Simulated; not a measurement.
# Short convergence ladders for zincblende InN (R3m with one atom displaced, 2 atoms in the cell)

```xyz
2
Lattice="0.0000 2.4775 2.4775 2.4775 0.0000 2.4775 2.4775 2.4775 0.0000" Properties=species:S:1:pos:R:3 pbc="T T T"
In     0.0289     0.0289     0.0289
N      1.2388     1.2388     1.2388
```

Base method: LDA (PW92), default PAW files made with PBE (plane waves).

Base settings: basis.ecutwfc = 420 eV; kpoints.mp_grid.grid = 9 9 9; hamiltonian.xc = lda; hamiltonian.pseudopotentials = {kind: paw} (the program's default PAW files); scf.occupations.method = fermi_dirac; scf.occupations.width = 0.02 eV.

The count of work is k-points × plane waves × bands × iterations; it is no time. 

**The k-point mesh at a smearing width of 0.02 eV**

Only quantities that move along the ladder and can be compared are tabulated.

```csv
kpoints.mp_grid.grid,free energy less the last step's (meV/atom),pressure (GPa),largest difference of a force vector from the last step's (eV/Å),count of work / last
4 4 4,29.89,-0.79,0.008,0.0071
5 5 5,8.76,-0.99,0.005,0.010
6 6 6,3.02,-1.05,0.003,0.017
7 7 7,1.32,-1.08,0.002,0.024
10 10 10,0.13,-1.09,0.001,0.063
13 13 13,0.04,-1.10,0.000,0.13
18 18 18,0.00,-1.10,0.000,0.32
22 22 22,0.00,-1.10,0.000,0.56
27 27 27,0.00,-1.10,0.000,1.0
```

Coarsest kpoints.mp_grid.grid that holds the pressure within 0.2 GPa of the last step, with all finer ones: 5 5 5, at 0.010 of the last step's count of work; the step before is off by 0.31 GPa.

Coarsest kpoints.mp_grid.grid that holds the free energy within 0.5 meV/atom of the last step, with all finer ones: 10 10 10, at 0.063 of the last step's count of work; the step before is off by 1.3 meV/atom.

**The width of Gaussian smearing**

In this ladder: kpoints.mp_grid.grid = 15 15 15; scf.occupations.method = gaussian.

Narrow widths need finer meshes than wide ones, so the last steps can hold mesh noise.

Only quantities that move along the ladder and can be compared are tabulated; pressure and forces are left out.

| scf.occupations.width | free energy less the last step's (meV/atom) | energy extrapolated to zero width less the last step's (meV/atom) |
|---|---|---|
| 1 eV | -8.52 | 5.87 |
| 0.5 eV | -0.88 | 0.51 |
| 0.3 eV | -0.18 | 0.07 |
| 0.2 eV | -0.07 | -0.02 |
| 0.1 eV | -0.02 | -0.01 |
| 0.05 eV | 0.00 | 0.00 |

Widest scf.occupations.width that holds the free energy within 0.5 meV/atom of the last step, with all finer ones: 0.3 eV; the step before is off by 0.88 meV/atom.

Widest scf.occupations.width that holds the energy extrapolated to zero width within 1 meV/atom of the last step, with all finer ones: 0.5 eV; the step before is off by 5.9 meV/atom.

On the base run: the starting cell has typed, rounded lattice constants, without a prior relaxation at this level. Its lattice was rescaled by up to half a per cent. One atom was moved a little off its site on purpose. The program's pressure includes its estimate of the finite-basis (Pulay) stress. The run gives no clean gap (levels at the Fermi energy touch, overlap or are partly filled at this smearing), which alone does not show that the compound is a metal.

Keys are those of the program.
